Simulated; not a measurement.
## CdSiP2: pressure series

The reference is CdSiP₂ in the chalcopyrite structure (space group I-42d, No. 122; a = 5.644 Å, c = 10.500 Å).

Cell and atoms are relaxed at each pressure.

The values are results of PBEsol, without spin-orbit coupling, not measurements.

Candidates:
(a) pressure 60 GPa
(b) pressure 45 GPa
(c) pressure −2 GPa
(d) pressure 4.2 GPa
(e) pressure 30 GPa

Before the change:

The c/a ratio is 1.860.

Order them by c/a ratio, lowest first.

(a) pressure 60 GPa (0.772), (b) pressure 45 GPa (0.776), (e) pressure 30 GPa (0.785), (d) pressure 4.2 GPa (1.854), (c) pressure −2 GPa (1.863)

A case with no gap was solved on a k-mesh chosen for an insulator, which is coarse for it. From pressure 30 GPa on, the axis ratios lie over 15 % from the base's, so the cell there is far from its starting form. Load acts through the strain it causes; cell and atoms are relaxed under it. Whether these cells are dynamically stable was not tested. No other phases were tried under pressure. All final runs are without spin polarisation.
